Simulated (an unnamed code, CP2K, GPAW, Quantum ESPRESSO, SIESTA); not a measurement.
# Code comparison for a (001) slab of Y (cut from a parent of space group no. 194; 4 atoms in the cell)

Self-consistent single point, at a second geometry (lattice scaled in the plane by 0.98). First geometry:

```yaml
crystal:
  lattice:
    - [3.63752, 0.00000, 0.00000]
    - [-1.81876, 3.15018, 0.00000]
    - [0.00000, 0.00000, 24.73850]
  atoms:
    - { symbol: Y, position: [0.00000, 0.00000, 0.67662] }
    - { symbol: Y, position: [0.00000, 0.00000, 0.44113] }
    - { symbol: Y, position: [0.33333, 0.66667, 0.32338] }
    - { symbol: Y, position: [0.66667, 0.33333, 0.55887] }
```

Shared settings, as the unnamed code writes them: kpoints.mp_grid.grid = 10 10 1; scf.occupations.method = gaussian; scf.occupations.width = 0.2 eV. Potentials and cutoffs stand in the table.

```csv
code,model,ΔF from the first geometry (meV/atom),largest force (eV/Å),cutoff
GPAW,"PBE, GPAW PAW datasets PBE (gpaw-data 1.0.1)",-9.3,0.230,600 eV
unnamed code,"PBE, default PAW files",-9.2,0.230,420 eV
SIESTA,"GGA PBE, numerical atomic orbitals DZP, PseudoDojo PBE standard norm-conserving potentials (rewritten from UPF to PSML)",-10.2,0.239,grid 400 Ry
CP2K,"PBE, GPW, DZVP-MOLOPT-PBE-GTH basis, GTH-PBE potentials (POTENTIAL_UZH)",-6.5,0.224,grid 500 Ry
Quantum ESPRESSO,"PBE, PseudoDojo standard norm-conserving (PBE) pseudopotentials",-9.1,0.229,75 Ry
```

Size of the force on each atom (eV/Å): Sizes of forces hide their directions.

```
code                 Y1     Y2     Y3     Y4
----------------  -----  -----  -----  -----
GPAW              0.187  0.200  0.156  0.230
unnamed           0.185  0.202  0.157  0.230
SIESTA            0.188  0.208  0.158  0.239
CP2K              0.146  0.203  0.125  0.224
Quantum ESPRESSO  0.184  0.201  0.155  0.229
```

On the unnamed code's run: the two faces of this cut differ, and no dipole correction was used.

The spread over the programs that give each value: ΔF from the first geometry within 3.7 meV/atom; largest force within 0.015 eV/Å.

SIESTA and CP2K use small atom-centred bases, whose incompleteness enters pressures, forces and empty levels differently from a plane-wave cutoff.

The starting cell was generated: these elements placed on a structure prototype, without a prior relaxation; it need not be a known phase or ordering of this composition. The slab is cut from that crystal, and its faces are unrelaxed. Its lattice was rescaled in the plane by a random factor within 2.5 % of one. For this run, on top of that: lattice scaled in the plane by 0.98.

Left out of this page: ABINIT (with a known weakness of the program).

Keys are those of the unnamed code.
